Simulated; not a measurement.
Base system: an 8-atom supercell of Ir in the fcc (Cu type) structure (space group Fm-3m, No. 225; a = 3.871 Å) at its relaxed geometry.

Computed with plane-wave PAW DFT at the PBE level (unnamed code 420 eV), scalar-relativistic without spin-orbit coupling, earlier PAW set.

For the base:

```
Property   Result
--------  -------
Pressure  0.2 GPa
```

The change: a neutral Ir interstitial (started 1.94 Å from the nearest host atom), atoms relaxed at fixed cell, starting from a slightly rattled geometry.

What happens to the largest displacement of a host atom from its site in the perfect cell?

The largest displacement of a host atom from its site in the perfect cell comes out as 0.59 Å.

What does the calculation give for the pressure after the change?

The pressure increases by 122.14 GPa (0.2 GPa → 122.4 GPa).

In so small a cell the defect repeats every few ångströms: this is an ordered compound, not a dilute defect. The final runs are not spin-polarised. The defect cell is not spin-polarised.
